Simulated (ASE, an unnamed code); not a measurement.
A thermal frame of CuGaSe2 (chalcopyrite), cell Ga16Cu16Se32, started from the crystal [in the CHGNet run: it stayed crystalline; mean temperature 640 K (target 660 K); density 5.24 g/cm³, volume +6 % from the start crystal's], from MD with the machine-learned potential CHGNet 0.3.0 in ASE at 660 K. These are PBE, large-core Se (plane waves, PAW; the unnamed code) values and carry that method's errors.

```yaml
plane_wave_cutoff: 420 eV
k-points: Γ only
Fermi-Dirac width: 0.057 eV
spin: not polarised; no spin-orbit coupling
```

A check of the k-sampling: on the last frame of the same run a denser mesh moved the PBE, large-core Se forces by 0.041 eV/Å rms, the static pressure by -0.60 GPa and the free energy by -40 meV/atom. Warnings of the run: datasets by core. CHGNet's forces on these frames are only 0.78 times the DFT ones, so the atoms are displaced more than DFT's own dynamics would at this temperature.

```xyz
64
Lattice="11.4017 0.0000 0.0000 0.0000 11.4420 0.0000 0.0000 0.0000 11.3090" Properties=species:S:1:pos:R:3 pbc="T T T"
Ga     3.1596     2.8344    -0.1319
Ga     2.9352     0.1296     2.6935
Cu    -0.1869     0.2004     0.4109
Cu    -0.0825     3.0206     2.4043
Se     4.6984     4.4117     1.3834
Se     1.4955     4.5873     4.0510
Se     1.4315     1.6812     1.3572
Se     3.9043     1.5699     4.3325
Ga     0.3376     0.0696     5.5803
Ga    -0.0997     3.0976     8.5886
Cu     2.4563     3.1692     5.5270
Cu     3.1465     0.1417     8.0706
Se     1.3477     1.6357     7.0626
Se     4.6555     1.6409     9.7674
Se     4.4898     4.2965     6.7764
Se     1.8262     4.2934     9.7164
Ga     3.0123     8.3772    -0.3070
Ga     3.2245     5.8120     2.8808
Cu     0.4453     5.7753    -0.3374
Cu     0.1378     8.7639     2.6961
Se     4.3546     9.9775     1.1973
Se     1.5610     9.9385     4.0633
Se     1.6394     7.1960     1.3040
Se     4.4130     7.4031     4.2357
Ga     0.1842     6.0428     5.5490
Ga     0.2202     8.6943     8.2709
Cu     3.2446     8.8702     5.7020
Cu     3.2384     5.6701     8.3700
Se     1.5882     7.1144     7.1917
Se     4.6178     6.9808     9.7697
Se     4.5800    10.1096     7.0308
Se     1.9024    10.0862     9.6230
Ga     9.1128     2.5226    -0.1110
Ga     8.5509     0.1015     2.9704
Cu     6.0055     0.2194    -0.1205
Cu     5.8721     2.4723     3.1431
Se     9.9996     4.5046     1.1637
Se     7.2750     4.1418     4.2410
Se     7.1528     1.4318     1.3994
Se    10.1870     1.4886     4.0623
Ga     5.9818     0.3377     5.8843
Ga     5.8320     3.2066     8.4086
Cu     9.0152     3.1903     5.4738
Cu     8.7447    -0.2440     8.3321
Se     7.4863     1.7058     7.2328
Se    10.2680     1.0570     9.8175
Se    10.1815     4.7040     7.0424
Se     7.4630     4.0060     9.8006
Ga     8.6666     8.4598    -0.0060
Ga     8.5061     5.5448     2.8005
Cu     6.0426     5.8127    -0.0793
Cu     5.7751     8.6626     2.5810
Se     9.9535     9.8945     1.4004
Se     6.9779    10.1553     4.2332
Se     7.2649     7.2167     1.3382
Se     9.9292     6.9711     3.9996
Ga     6.0017     5.8755     5.4476
Ga     5.9524     8.5412     8.4591
Cu     8.6283     8.5226     5.3652
Cu     8.8288     6.0357     8.4730
Se     7.3928     7.1970     7.0699
Se    10.3596     7.3889     9.9541
Se    10.0590     9.9954     6.8791
Se     7.1274     9.9832     9.8668
```

**Question.** Give the forces on all atoms (eV/Å).

**Answer.** 
| atom | Fx Fy Fz |
|---|---|
| Ga1 | -0.152 0.716 0.862 |
| Ga2 | -0.080 -0.742 -0.473 |
| Cu3 | 0.416 -0.306 0.154 |
| Cu4 | -0.240 0.316 0.643 |
| Se5 | -0.768 -0.560 0.137 |
| Se6 | -0.582 0.012 -0.256 |
| Se7 | 1.165 -0.772 -0.360 |
| Se8 | 1.619 -0.105 0.305 |
| Ga9 | -0.920 -0.476 -0.442 |
| Ga10 | 0.518 -0.266 -0.243 |
| Cu11 | 0.375 -0.499 0.491 |
| Cu12 | -0.451 0.457 0.578 |
| Se13 | 0.802 0.088 0.228 |
| Se14 | -0.756 -1.144 -0.184 |
| Se15 | -0.309 0.429 -0.230 |
| Se16 | -0.707 -0.070 0.184 |
| Ga17 | 0.115 0.833 0.315 |
| Ga18 | -0.214 -0.019 -1.189 |
| Cu19 | 0.021 0.026 0.380 |
| Cu20 | -0.059 -0.695 -0.272 |
| Se21 | -0.120 0.802 -0.063 |
| Se22 | 0.452 0.470 0.822 |
| Se23 | -0.055 -0.324 0.339 |
| Se24 | 0.786 -0.258 0.050 |
| Ga25 | 0.109 -0.434 -0.125 |
| Ga26 | 0.054 0.948 0.786 |
| Cu27 | -0.925 -0.398 -0.470 |
| Cu28 | 0.019 -0.102 -0.330 |
| Se29 | 0.786 0.308 -0.872 |
| Se30 | -0.274 0.130 -0.120 |
| Se31 | 0.557 0.202 0.275 |
| Se32 | -0.796 -0.443 -0.020 |
| Ga33 | -1.773 0.875 0.988 |
| Ga34 | -0.230 -0.579 -0.699 |
| Cu35 | -0.657 -0.674 -0.237 |
| Cu36 | -0.501 0.292 -0.134 |
| Se37 | 0.326 -0.414 -0.593 |
| Se38 | -0.523 -0.133 -0.029 |
| Se39 | 1.270 0.403 0.446 |
| Se40 | 0.281 0.373 0.572 |
| Ga41 | -0.238 -0.058 -0.648 |
| Ga42 | 0.158 -0.604 -0.636 |
| Cu43 | 0.249 -0.373 0.452 |
| Cu44 | -0.544 0.395 0.443 |
| Se45 | -0.188 -0.492 -0.693 |
| Se46 | 0.042 0.246 -0.996 |
| Se47 | -0.333 -1.020 -0.114 |
| Se48 | 1.097 1.762 1.028 |
| Ga49 | 0.161 0.979 -1.014 |
| Ga50 | -0.093 0.018 -0.956 |
| Cu51 | 0.083 -0.686 -0.134 |
| Cu52 | -0.130 0.078 0.212 |
| Se53 | 0.055 1.177 0.720 |
| Se54 | 0.728 -0.090 0.107 |
| Se55 | -0.599 -0.659 1.057 |
| Se56 | 0.730 1.504 0.542 |
| Ga57 | -0.449 -0.001 0.602 |
| Ga58 | -0.637 -0.030 -0.440 |
| Cu59 | -0.169 0.206 0.029 |
| Cu60 | 0.132 -0.232 0.612 |
| Se61 | -0.134 0.137 -0.692 |
| Se62 | -0.431 -0.648 -0.462 |
| Se63 | 0.625 -0.176 -0.690 |
| Se64 | 1.307 0.301 0.456 |
